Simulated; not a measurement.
TaN (P-6m2, No. 187, 2 atoms in the cell; start COD 1538016; the formula has other measured phases): cohesive energy by level of theory

No measured value is used here.

| level (code) | value (eV/atom) | cell (Å³/atom) |
|---|---|---|
| LDA | 9.25 | 10.43 |
| PBE | 7.84 | 10.92 |
| PBE-D3(BJ) | 8.30 | 10.70 |
| r²SCAN+rVV10 | [?] | 10.71 |

### Question
What belongs in the gaps?

### Answer

- r²SCAN+rVV10, value (eV/atom): 7.99

Free atoms are spin-polarised, in the lowest state found. For Ta this came from a run started with five unpaired electrons in LDA and r²SCAN+rVV10, but with three, as in the real atom's ground state, in PBE and PBE-D3(BJ), so the levels don't all share one atomic reference state. At levels without +SOC their spin–orbit coupling is left out.  Density-functional levels without +SOC have no spin–orbit coupling, which shifts binding energies of heavy elements. LDA, PBE, PBE-D3(BJ), r²SCAN+rVV10: the relaxation could not lower the start's symmetry, so the cell can be a saddle point above a distorted one. Each level is taken at its own relaxed cell. Cutoffs differ between the levels. The program's density-functional and Hartree–Fock values are scalar-relativistic unless marked +SOC, with PAW data made under PBE.
